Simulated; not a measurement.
**zincblende GaP (F-43m) under uniaxial stress along [111]**

Cell and atoms are relaxed with PBEsol to each stress (compression positive); bands and masses by PBEsol with spin-orbit coupling, rigid bands (plane waves, PAW). Strains are changes of length against the unloaded cell.

GaP is taken in the cubic space group F-43m (No. 216), the zinc blende structure, Pearson symbol cF8. Lattice parameters: a = b = c = 5.438 Å, α = β = γ = 90.00°. Ga on 4a has 4 P at 2.355 Å (tetrahedral). P on 4d is surrounded by 4 Ga at 2.355 Å (tetrahedral). (Neighbours: up to the widest gap in distance over summed covalent radii, below 1.35, at either atom; cation-cation and far metal-metal contacts left out.)
(The calculation used a cell of 2 atoms; values per cell refer to that cell.)

```
stress (GPa)  strain [111] (%)  strain [1−10] (%)  gap (eV)  mean mₑ*
------------  ----------------  -----------------  --------  --------
-2.00                     1.27              -0.23     1.389      0.35
-1.00                     0.63              -0.11     1.411      0.35
0                            0                  0     1.427      0.35
1.00                     -0.62               0.12     1.389      0.35
2.00                     -1.24               0.24     1.339      0.35
```

[111] is the direction of the load; [11−2] strains as [1−10]. Masses are conductivity masses at 300 K in electron masses, harmonic means over x, y and z.

Problem. From the two loads next to zero, find the Young modulus and the ratio of transverse to axial strain.

Solution. Between -1.00 and 1.00 GPa the strain along [111] changes by -1.25 % and that along [1−10] by 0.23 %. The modulus is 2.00/0.0125 = 160 GPa and the ratio of the strains 0.18 (PBEsol, atoms relaxed).

Problem. How fast does the gap move on either side of zero load?

Solution. Under tension, (1.389 − 1.427) eV over -2.00 GPa = 19 meV/GPa, or about -3.0 eV per unit strain; under compression, (1.339 − 1.427) eV over 2.00 GPa = -44 meV/GPa, or about 7.1 eV per unit strain. The two slopes part by 63 meV/GPa; gaps are resolved to about 0.01 eV, which allows 10 meV/GPa, so they differ, even in sign: the gap has a turning point near zero load.

Masses are those of dilute carriers in rigid bands with one relaxation time, without polarons. Third decimals of gaps are kept for the arithmetic. Every relaxation keeps the zincblende phase (space group R3m under this load), so a transition, a distortion that breaks the symmetry or fracture can't show.
